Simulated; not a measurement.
# AgCl in the rock salt structure (space group Fm-3m, No. 225)

```
CELL_PARAMETERS angstrom
      0.00000     2.72422     2.72422
      2.72422     0.00000     2.72422
      2.72422     2.72422     0.00000
ATOMIC_POSITIONS crystal
  Cl 0.00000 0.00000 0.00000
  Ag 0.50000 0.50000 0.50000
```

The values are results of PBEsol (PAW, no spin-orbit coupling), earlier PAW set, not measurements. Γ-centred 10×10×10 mesh, Fermi–Dirac width 0.05 eV.

| Property | Value |
|---|---|
| Volume per atom | 20.22 Å³ |
| Density | 5.89 g/cm³ |
| Band gap | 0.73 eV, indirect, L → Γ |
| Electron mass | 0.25 mₑ |
| Lowest conduction-band minima above the VBM | Γ 0.73 eV; X along ⟨100⟩ 2.13 eV |
| Total energy | -4291.931 eV/atom (σ→0; compares only within this code and set-up) |

Masses are band curvatures over ±0.01 Å⁻¹ around the edge. Whether these cells are dynamically stable was not tested.
